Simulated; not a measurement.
Base system: ZnS in the zinc blende structure (space group F-43m, No. 216; a = 5.357 Å). Axes: x, y, z lie along the cube axes.

Method: PBEsol/PAW, no SOC, earlier PAW set.

Base values:

| Quantity | Result |
|---|---|
| Valley order | Γ 2.08 eV; X along ⟨100⟩ 3.17 eV; L along ⟨111⟩ 3.23 eV |

Perturbation: biaxial strain +1.49 %, plane normal [111], relaxed out of plane (Cartesian); in-plane vectors clamped, the third vector and the atoms free.

**Question.** What happens to the hole mass?

**Answer.** The hole mass comes out as 0.14 mₑ out of plane, 1.5 mₑ in plane (at Γ).

**Question.** Estimate the effect on the valley order.

**Answer.** The valley order (the lowest conduction-band minima on the path, energy above the VBM, named in the base's zone) goes from Γ 2.08 eV; X along ⟨100⟩ 3.17 eV; L along ⟨111⟩ 3.23 eV to Γ 1.90 eV; L along [111] 2.93 eV; X along [001] 3.12 eV; L along [1-1-1] 3.17 eV.

**Question.** What happens to the energy relative to the base?

**Answer.** The energy increases by 4.2 meV/atom.

The levels and masses belong to the bands next to the band gap. Masses are band curvatures over ±0.01 Å⁻¹ around the edge. No phonon test of stability was made.
